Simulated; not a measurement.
Take a 32-atom supercell of BeO in the wurtzite structure (space group P6_3mc, No. 186; a = 2.712 Å, c = 4.405 Å) at its relaxed geometry as the base.

The values are results of PBE (PAW, no spin-orbit coupling), not measurements.

One neutral defect a cell, atoms relaxed at fixed cell.

One change was made to it. Results:

```tsv
quantity	base	after
gap of the supercell	7.45 eV	0.58 eV
largest displacement of a host atom from its site in the perfect cell	–	0.18 Å
pressure	0.0 GPa	8.2 GPa
total moment of the cell	–	1.0 μB
```

Task: What was done to the base?
A) V on a Be site
B) Ba on a Be site
C) Li interstitial (started 1.58 Å from the nearest host atom)

Result: C, Li interstitial (started 1.58 Å from the nearest host atom). For comparison, the largest displacement of a host atom from its site in the perfect cell in the other runs: Ba on a Be site gives 0.69 Å; V on a Be site gives 0.44 Å.

The magnetic state is the one reached from the starting moments; the real material's order can differ, and small cells can't hold many antiferromagnetic ones. In so small a cell the defect repeats every few ångströms: this is an ordered compound, not a dilute defect. The large cells' gaps come from a few k-points of a folded zone and are upper bounds. Seeded moments were not kept for Ba on a Be site. A gap here joins edges of opposite spin (a spin-flip gap).
